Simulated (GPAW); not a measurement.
**Several settings converged on the (001) slab of Bi (cut from a parent of space group no. 166; 6 atoms in the cell)**

```yaml
crystal:
  lattice:
    - [4.52725, 0.00000, 0.00000]
    - [-2.26363, 3.92071, 0.00000]
    - [0.00000, 0.00000, 23.45631]
  atoms:
    - { symbol: Bi, position: [0.00000, 0.00000, 0.36618] }
    - { symbol: Bi, position: [0.66667, 0.33333, 0.29843] }
    - { symbol: Bi, position: [0.66667, 0.33333, 0.53387] }
    - { symbol: Bi, position: [0.33333, 0.66667, 0.46613] }
    - { symbol: Bi, position: [0.33333, 0.66667, 0.70157] }
    - { symbol: Bi, position: [0.00000, 0.00000, 0.63382] }
```

Base method: PBEsol, GPAW PAW datasets PBEsol (made by gpaw-setup) (plane waves; GPAW).

Base settings: mode = pw; ecut = 600 eV; xc = PBEsol; kpts = 4 4 1; mesh shift (steps) = 0 0 0; occupations.name = methfessel-paxton; occupations.width = 0.1 eV; occupations.order = 0; nbands = -12; symmetry.symmorphic = false.

The count of work is k-points × plane waves × bands × iterations; it is no time. 

**The vacuum**

The mesh stays at the base's, so the ladder's end is converged at best in this setting alone.

Only quantities that move along the ladder and can be compared are tabulated.

```csv
vacuum between outermost atoms (Å),free energy less the last step's (meV/atom),largest difference of a force vector from the last step's (eV/Å),count of work / last
3.0,-123.51,0.376,0.24
4.0,-50.48,0.207,0.34
5.0,-16.45,0.067,0.38
6.0,-4.71,0.024,0.45
7.0,-1.23,0.024,0.38
8.0,-0.33,0.031,0.44
10.0,-0.01,0.008,0.59
12.0,0.02,0.013,0.60
14.0,0.01,0.024,0.65
17.0,0.01,0.017,0.67
20.0,0.01,0.017,0.75
30.0,0.00,0.000,1.0
```

Smallest vacuum between outermost atoms (Å) that holds the forces within 0.02 eV/Å: not settled: the last two steps still differ by 0.017 eV/Å, over half the tolerance, so the ladder does not show it. From 6 Å on the force differences scatter without a trend: they are numerical noise of these runs, not an effect of the vacuum.

Smallest vacuum between outermost atoms (Å) that holds the free energy within 1 meV/atom of the last step, with all finer ones: 8.0, at 0.44 of the last step's count of work; the step before is off by 1.2 meV/atom.

**The k-point mesh**

Only quantities that move along the ladder and can be compared are tabulated.

| kpts | free energy less the last step's (meV/atom) | largest difference of a force vector from the last step's (eV/Å) | count of work / last |
|---|---|---|---|
| 2 2 1 | 254.54 | 0.793 | 0.045 |
| 3 3 1 | 13.40 | 0.399 | 0.085 |
| 4 4 1 | -15.03 | 0.189 | 0.099 |
| 5 5 1 | -8.53 | 0.139 | 0.12 |
| 6 6 1 | -4.76 | 0.096 | 0.16 |
| 7 7 1 | -3.01 | 0.045 | 0.15 |
| 8 8 1 | -1.88 | 0.021 | 0.20 |
| 10 10 1 | -0.24 | 0.006 | 0.32 |
| 13 13 1 | 0.64 | 0.005 | 0.48 |
| 16 16 1 | 0.21 | 0.005 | 0.58 |
| 22 22 1 | 0.00 | 0.000 | 1.0 |

Coarsest kpts that holds the forces within 0.01 eV/Å: not settled: the last two steps still differ by 0.005 eV/Å, about half the tolerance, so the ladder does not show it.

Coarsest kpts that holds the free energy within 0.5 meV/atom of the last step, with all finer ones: 16 16 1; the step before is off by 0.64 meV/atom.

**The plane-wave cutoff**

The mesh stays at the base's, so the ladder's end is converged at best in this setting alone.

Only quantities that move along the ladder and can be compared are tabulated.

```csv
ecut,free energy less the last step's (meV/atom),largest difference of a force vector from the last step's (eV/Å),count of work / last
300 eV,552.27,0.007,0.13
360 eV,143.88,0.031,0.15
420 eV,27.01,0.017,0.20
510 eV,3.24,0.004,0.28
600 eV,1.84,0.044,0.35
720 eV,0.47,0.020,0.44
900 eV,-0.02,0.014,0.65
1200 eV,0.00,0.000,1.0
```

Coarsest ecut that holds the forces within 0.01 eV/Å: not settled: the last two steps still differ by 0.014 eV/Å, over half the tolerance, so the ladder does not show it. The force differences scatter without a trend (0.004 eV/Å at 510 eV, 0.044 eV/Å at 600 eV), so they show numerical noise of these runs rather than the cutoff's effect.

Coarsest ecut that holds the free energy within 5 meV/atom of the last step, with all finer ones: 510 eV, at 0.28 of the last step's count of work; the step before is off by 27 meV/atom.

On the base run: the starting cell has typed, rounded lattice constants, without a prior relaxation at this level. The slab is cut from that crystal, and its faces are unrelaxed. Its lattice was rescaled by up to half a per cent. Without a gap this mesh is coarse (it stands for a supercell whose shortest in-plane vector is 18 Å).
